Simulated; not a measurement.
## ZnF2: response to strain and stress

Consider ZnF2 in the CdCl2 type structure (space group R-3m, No. 166; a = 3.184 Å, c = 12.651 Å (hexagonal axes)). Axes: x lies along a and z along c of the hexagonal cell.

Atoms relax in every strained cell; under biaxial strain the out-of-plane vector relaxes, under stress the whole cell.

All numbers come from PBE-D3(BJ), no SOC.

Candidates:
(a) strain tensor (xx, yy, zz, yz, xz, xy) = (+2.86, +1.26, −0.29, −0.06, −0.73, −0.34) %
(b) isotropic strain −5.57 %
(c) biaxial strain +0.64 %, plane normal [001]
(d) biaxial strain +3.69 %, plane normal [001]

Notes on the quantities. energy relative to the base: free energy F.

Q: Order them by energy relative to the base, highest first.

A: (b) isotropic strain −5.57 % (+76 meV/atom), (d) biaxial strain +3.69 %, plane normal [001] (+14 meV/atom), (a) strain tensor (xx, yy, zz, yz, xz, xy) = (+2.86, +1.26, −0.29, −0.06, −0.73, −0.34) % (+6.4 meV/atom), (c) biaxial strain +0.64 %, plane normal [001] (+0.5 meV/atom)

Relaxations can't break the symmetry they start with, and stability was not tested. So far from ambient conditions the real material may have changed phase. The base is a generated model structure; ZnF2 need not exist in this form.
